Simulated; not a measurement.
A run: Nb with a change (Nb → Y); PBEsol (PAW; 420 eV plane waves; no SOC).

Input:

Input:
```yaml
crystal:
  lattice:
    - [-1.9868236065, 1.9868236065, 1.9868236065]
    - [1.9868236065, -1.9868236065, 1.9868236065]
    - [1.9868236065, 1.9868236065, -1.9868236065]
  atoms:
    - { symbol: Y, position: [0, 0, 0] }
basis: { ecutwfc: 420, ecutrho_ratio: 4, xc_grid: 2, fft_grid_basis: typed }
kpoints: { mp_grid: { grid: [16, 16, 16] } }
hamiltonian:
  xc: pbesol
  dispersion: none
  pseudopotentials: { kind: paw }
scf: { occupations: { method: fermi_dirac, width: 0.05 }, convergence: { dr2_threshold: 0.0000000001 } }
output: { forces: true, stress: true }
checkpoint: { write: state.ck, write_every: 1000 }
```

Output (explanatory and most iteration lines left out):

```
Pseudopotential: Y, paw, valence charge 11
Crystal: 1 atoms, lattice volume = 31.372 Å³
Basis set: ecut = 420 eV, 627 PW (Γ), exchange–correlation on 48×48×48 points (8 copies of the dense FFT grid, shifted against one another)
Bands: 10, of which v1, the nominal top of the filled ones, is band 6 counted from 1 (5 counted from 0)
Symmetry: 48 space group operations
Space group: Im-3m (ITA 229), of the structure as read, at distance tolerance 3.2e-5 Å
k-points: 145 of 4096
Functional: x = pbesol(κ = 0.804, μ = 0.12345679012345678), c = pbesol(β = 0.046)
SCF iter   1: F=—  HF=-3794.953910 eV  |F-HF|=—  |Δ(HF+E_count)|=         —  Δρ=1.93e-3  dr2=5.74e-4  ethr=1.77e-3  ⟨swp⟩=5.5  Hψ=8503  notcnv=0
SCF iter   2: F=—  HF=-3794.953919 eV  |F-HF|=—  |Δ(HF+E_count)|=   8.72e-6  Δρ=1.05e-3  dr2=1.76e-4  ethr=5.22e-6  ⟨swp⟩=2.2  Hψ=3285  notcnv=0
SCF 1 converged in 7 iterations: F = -3794.953959 eV  dr2 = 2.17e-11
SCF converged after 7 iterations
Free energy (F): -3794.953959 eV
Internal energy: -3794.933198 eV  (E = F + TS)
E sigma→0 (E₀):  -3794.943578 eV
Entropy (-TS):   -0.020762 eV (-20.762 meV/atom)
Fermi energy:    9.880402 eV
--- Forces (eV/Å), atoms counted from 1 ---
  atom   1  Y     -0.00000000     0.00000000     0.00000000
--- Stress (GPa, compression-positive) ---
       -0.001468      -0.000000      -0.000000
       -0.000000      -0.001468      -0.000000
       -0.000000       0.000000      -0.001468
  P = ⅓ Tr σ = -0.0015 GPa (-0.015 kbar)
```

Whether these cells are dynamically stable was not tested. All final runs are without spin polarisation. The cell was made from Nb by this change: Nb → Y; the result is bcc yttrium, which is known as the metal's high-temperature phase (at room temperature yttrium is hcp). Yttrium metal is a paramagnet, without ordered moments.
